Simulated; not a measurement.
Na: thickness series

Start from Na in the bcc (W type) structure (space group Im-3m, No. 229; a = 4.2233 Å). Axes: x, y, z lie along the cube axes.

Free-standing slabs (1 atom(s) a layer) normal to [110] with 15 Å of vacuum; in-plane cell held at bulk.

Computed with plane-wave PAW DFT at the r2SCAN level (unnamed code 500 eV), no SOC.

Notes on the quantities. excess energy per area of both faces: slab less bulk energy over the cell's area: twice a surface energy; uncertain by up to 0.09 J/m²; layer's space group: with vacuum.

```csv
variant,excess energy per area of both faces,layer's space group,thickness between the outermost nuclei,shortest interatomic distance
base,–,–,–,3.657 Å
1 layer,–,Cmmm (No. 65),–,3.657 Å
2 layers,0.47 J/m²,Cmme (No. 67),2.94 Å,?
3 layers,0.48 J/m²,Cmmm (No. 65),5.85 Å,3.609 Å
4 layers,0.47 J/m²,Cmme (No. 67),8.81 Å,3.609 Å
5 layers,0.5 J/m²,Cmmm (No. 65),11.76 Å,3.603 Å
6 layers,0.5 J/m²,Cmme (No. 67),14.65 Å,?
7 layers,0.5 J/m²,Cmmm (No. 65),17.65 Å,3.587 Å
```

Question: Some entries are withheld; estimate them.

Answer: 
- 2 layers, shortest interatomic distance: 3.621 Å
- 6 layers, shortest interatomic distance: 3.582 Å

Slab and bulk use different k-meshes, which limits the precision of the excess energy. Stability against distortions was not tested.
